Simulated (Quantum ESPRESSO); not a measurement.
The steps of a band-structure calculation for Si₃N₄ (P1, 14 atoms in the cell) with Quantum ESPRESSO.

Method of the run: PBEsol, GBRV 1.5 ultrasoft (PBESOL) pseudopotentials (plane waves; Quantum ESPRESSO).

Step 1 (scf):

```fortran
&CONTROL
 calculation = 'scf'
 prefix = 'Si3N4'
 outdir = './work'
 pseudo_dir = './'
 tprnfor = .true.
 tstress = .true.
/
&SYSTEM
 ibrav = 0
 nat = 14
 ntyp = 2
 ecutwfc = 40
 ecutrho = 200
 occupations = 'smearing'
 smearing = 'fermi-dirac'
 degauss = 0.0073499
 nbnd = 38
/
&ELECTRONS
 conv_thr = 1.0d-10
/
ATOMIC_SPECIES
Si    28.0850  si_pbesol_v1.uspp.F.UPF
N     14.0070  n_pbesol_v1.2.uspp.F.UPF
ATOMIC_POSITIONS {crystal}
Si    0.1404690000    0.1139270000    0.1231070000
Si    0.6191950000    0.1168950000    0.1260100000
Si    0.1262160000    0.6245630000    0.1250080000
Si    0.1171500000    0.1275900000    0.6320900000
Si    0.7515220000    0.7503690000    0.7517930000
Si    0.5003220000    0.5095600000    0.4908770000
N     0.3661940000    0.3483900000    0.3693530000
N     0.9200880000    0.3622900000    0.3564720000
N     0.3649730000    0.9137900000    0.3575040000
N     0.3739140000    0.3806900000    0.8892610000
N     0.8762590000    0.8932460000    0.9033630000
N     0.3155840000    0.8980020000    0.8865620000
N     0.8945610000    0.3145950000    0.8907930000
N     0.8835540000    0.8960920000    0.3478070000
K_POINTS {automatic}
6 6 6  0 0 0
CELL_PARAMETERS {angstrom}
   0.0000000000     3.9446040000     3.9446040000
   3.9446040000     0.0000000000     3.9446040000
   3.9446040000     3.9446040000     0.0000000000
```

Step 2 (bands):

```fortran
&CONTROL
 calculation = 'bands'
 prefix = 'Si3N4'
 outdir = './work'
 pseudo_dir = './'
 verbosity = 'high'
/
&SYSTEM
 ibrav = 0
 nat = 14
 ntyp = 2
 ecutwfc = 40
 ecutrho = 200
 occupations = 'smearing'
 smearing = 'fermi-dirac'
 degauss = 0.0073499
 nbnd = 45
/
&ELECTRONS
 conv_thr = 1.0d-10
 startingwfc = 'random'
 diago_thr_init = 1.0d-6
 diagonalization = 'cg'
/
ATOMIC_SPECIES
Si    28.0850  si_pbesol_v1.uspp.F.UPF
N     14.0070  n_pbesol_v1.2.uspp.F.UPF
ATOMIC_POSITIONS {crystal}
Si    0.1404690000    0.1139270000    0.1231070000
Si    0.6191950000    0.1168950000    0.1260100000
Si    0.1262160000    0.6245630000    0.1250080000
Si    0.1171500000    0.1275900000    0.6320900000
Si    0.7515220000    0.7503690000    0.7517930000
Si    0.5003220000    0.5095600000    0.4908770000
N     0.3661940000    0.3483900000    0.3693530000
N     0.9200880000    0.3622900000    0.3564720000
N     0.3649730000    0.9137900000    0.3575040000
N     0.3739140000    0.3806900000    0.8892610000
N     0.8762590000    0.8932460000    0.9033630000
N     0.3155840000    0.8980020000    0.8865620000
N     0.8945610000    0.3145950000    0.8907930000
N     0.8835540000    0.8960920000    0.3478070000
K_POINTS {crystal_b}
12
  0.00000000   0.00000000   0.00000000   8  ! G
  0.50000000   0.00000000   0.50000000   4  ! X
  0.50000000   0.25000000   0.75000000   3  ! W
  0.37500000   0.37500000   0.75000000   8  ! K
  0.00000000   0.00000000   0.00000000   7  ! G
  0.50000000   0.50000000   0.50000000   5  ! L
  0.62500000   0.25000000   0.62500000   3  ! U
  0.50000000   0.25000000   0.75000000   6  ! W
  0.50000000   0.50000000   0.50000000   5  ! L
  0.37500000   0.37500000   0.75000000   1  ! K
  0.62500000   0.25000000   0.62500000   3  ! U
  0.50000000   0.00000000   0.50000000   1  ! X
CELL_PARAMETERS {angstrom}
   0.0000000000     3.9446040000     3.9446040000
   3.9446040000     0.0000000000     3.9446040000
   3.9446040000     3.9446040000     0.0000000000
```

Step 3 (bands.x):

```fortran
&BANDS
 prefix = 'Si3N4'
 outdir = './work'
 filband = 'bands.dat'
 lsym = .false.
/
```

Output of bands (abridged):

```
     Atomic positions and unit cell read from directory:
     ./work/Si3N4.save/
     G-vector sticks info
     --------------------
     sticks:   dense  smooth     PW     G-vecs:    dense   smooth      PW
     Sum        1531    1237    361                39597    28475    4477

     bravais-lattice index     =            0
     lattice parameter (alat)  =      10.5419  a.u.
     unit-cell volume          =     828.3938 (a.u.)^3
   [... lines left out ...]
     number of k points=    54  Fermi-Dirac smearing, width (Ry)=  0.0073
   [... lines left out ...]

     Smooth grid:    28475 G-vectors     FFT dimensions: (  45,  45,  45)

     The potential is recalculated from file :
     ./work/Si3N4.save/charge-density

     Band Structure Calculation
     CG style diagonalization

     ethr =  1.00E-06,  avg # of iterations = 31.5

     End of band structure calculation

          k = 0.0000 0.0000 0.0000 (  3527 PWs)   bands (ev):

    -8.4117  -5.4468  -4.1589  -4.1298  -3.9091  -3.2141  -3.1294  -3.0667
     0.2571   1.3152   1.4035   1.7470   1.7984   3.1749   3.2325   6.1240
     6.3390   6.3904   7.8436   7.8971   8.0279   8.5826   8.7316   8.9240
     9.1168   9.1417   9.9345   9.9630  10.0674  10.1614  10.4258  10.6086
    13.2277  13.4431  13.6275  13.9174  14.8851  16.5103  17.3110  17.5038
    17.6889  17.9783  18.1555  19.1437  19.2383

          k = 0.0000 0.0884 0.0000 (  3543 PWs)   bands (ev):

    -8.3869  -5.4753  -4.2155  -4.1262  -3.9300  -3.2536  -3.1205  -3.0558
     0.3312   1.2869   1.4924   1.7794   1.9107   3.2203   3.2908   6.0645
     6.3084   6.3421   7.7378   7.8541   7.9892   8.5217   8.7235   8.8479
     9.0645   9.1619   9.8625   9.9153  10.0362  10.1385  10.3921  10.5322
    13.3222  13.5054  13.7268  14.0151  14.9797  16.5950  17.3986  17.5600
    17.7626  17.9995  18.2279  19.1761  19.2794

   [... 52 blocks of this kind left out ...]
```

Output of bands.x (abridged):

```
     Reading xml data from directory:

     ./work/Si3N4.save/

     G-vector sticks info
     --------------------
     sticks:   dense  smooth     PW     G-vecs:    dense   smooth      PW
     Sum        1531    1237    361                39597    28475    4477

     Reading collected, re-writing distributed wavefunctions
     high-symmetry point:  0.0000 0.0000 0.0000   x coordinate   0.0000
     high-symmetry point:  0.0000 0.7071 0.0000   x coordinate   0.7071
     high-symmetry point:  0.3536 0.7071 0.0000   x coordinate   1.0607
     high-symmetry point:  0.5303 0.5303 0.0000   x coordinate   1.3107
     high-symmetry point:  0.0000 0.0000 0.0000   x coordinate   2.0607
     high-symmetry point:  0.3536 0.3536 0.3536   x coordinate   2.6730
     high-symmetry point:  0.1768 0.7071 0.1768   x coordinate   3.1060
     high-symmetry point:  0.3536 0.7071 0.0000   x coordinate   3.3560
     high-symmetry point:  0.3536 0.3536 0.3536   x coordinate   3.8560
     high-symmetry point:  0.5303 0.5303 0.0000   x coordinate   4.2891
     high-symmetry point:  0.1768 0.7071 0.1768   x coordinate   4.7221
     high-symmetry point:  0.0000 0.7071 0.0000   x coordinate   4.9721

     Plottable bands (eV) written to file bands.dat.gnu
     Bands written to file bands.dat

   JOB DONE.
```

The gap along the path is 2.62 eV.

The starting cell was generated: these elements placed on a structure prototype, without a prior relaxation; it need not be a known phase or ordering of this composition. Its atoms were displaced at random from the sites of space group no. 227.
